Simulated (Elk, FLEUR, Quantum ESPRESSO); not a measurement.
## Er (P6_3/mmc, 2 atoms in the cell) computed with different codes at matched settings

Self-consistent single point.

```yaml
crystal:
  lattice:
    - [3.53862, 0.00000, 0.00000]
    - [-1.76931, 3.06453, 0.00000]
    - [0.00000, 0.00000, 5.43042]
  atoms:
    - { symbol: Er, position: [0.33333, 0.66667, 0.25000], spin: 3.0 }
    - { symbol: Er, position: [0.66667, 0.33333, 0.75000], spin: 3.0 }
```
(The spins are starting values, not results.)

All programs got the same cell, k-point mesh and kind of occupations, and a ferromagnetic start, though FLEUR's began from 2.0 μB per atom and not 3.0 (in FLEUR's words: jspins = 2; fermiSmearingEnergy = 0.00499791 Htr; mesh (inpgen div1-3) = 11 11 6); potentials, basis and cutoffs are each program's usual ones.

```tsv
code	model	size of the net moment (μB/atom)	cutoff
FLEUR	PBE, all-electron FLAPW (FLEUR), scalar-relativistic valence	2.31	Kmax 3.8 1/bohr
Elk	PBE, all-electron FP-LAPW, Elk's shipped species files, APW+lo basis with extra local orbitals	2.40	rgkmax 7.5
Quantum ESPRESSO	PBE, SSSP 1.1.2 efficiency (PBE) pseudopotentials	2.36	50 Ry
```

The spread over the programs that give each value: size of the net moment within 0.09 μB/atom.

The starting cell comes from a database of computed structures (which also holds hypothetical and non-ambient phases and stackings), without a prior relaxation at this level. Its lattice was rescaled by a random factor within 2.5 % of one. On FLEUR's run: Spin-orbit coupling is off. The magnetic order is the one reached from the typed start; others were not searched systematically. With U or open f shells several self-consistent states can exist. The f electrons are in the valence without U or exact exchange, which can misplace them near the Fermi level. Spin-orbit terms, which matter for f shells, are left out, so the moments are those of the spin alone, without the large orbital part of erbium's 4f shell. Values depend on the basis (sphere radii, cutoffs, local orbitals), which need not be converged.

Why do the programs differ, and what cannot be compared?

Differences of this kind can come from the potentials, where these differ, and from what each basis and cutoff leave unconverged. The zero of total energies and Fermi levels follows the potentials and each program's conventions, so they are not compared here. FLEUR and Elk treat all electrons, but the usual bases taken here (sphere radii, linearisation, local orbitals, empty states) were not tested for convergence, so the values are no reference for the others. Site moments depend on each program's spheres or projections; the total moment of the cell does not.

Left out of this page: unnamed code (with a known weakness of the program); GPAW (failed or unconverged).
